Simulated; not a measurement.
Lattice thermal conductivity (direction average) of zinc blende InP from the phonon Boltzmann equation with three-phonon and isotope scattering, DFT at the r2SCAN level; third-order constants from a 54-atom supercell out to 5.4 Å, harmonic mesh 6×6×6, k mesh 6×6×6, scattering mesh 15×15×15. Dynamical quadrupoles are not included in the interpolation of the phonons between the solved wave vectors. Unless called populations, κ holds the coherence term between modes besides the Boltzmann populations.

```tsv
T (K)	κ (W/m/K)
200	?
250	118
300	97.7
400	73.1
500	58.5
600	48.7
800	36.6
1000	29.3
```

Q: Fit a power law y = A x^b to κ (y) against T (x) over the rows shown, predict the withheld row, and say how far to trust it.

A: With u = ln x and v = ln y, the means are 6.203 and 4.082, Σ(u−ū)(v−v̄) = -1.530 and Σ(u−ū)² = 1.525, so the slope is -1.00 and the intercept 10.31. The largest residual of the fit, taken in κ itself and not in its logarithm, is 0.53 W/m/K. At x = 200 it predicts 147; the computed value is 149, so the extrapolation falls short by about 1 %. The form of the fit is imposed, not derived, and one withheld row is a single test of it.

Four-phonon, boundary and defect scattering are left out; adding them would lower the computed value.

Whether this phase is the stable one at each condition was not tested.

The PAW data sets were generated under PBE and serve the other functionals too.
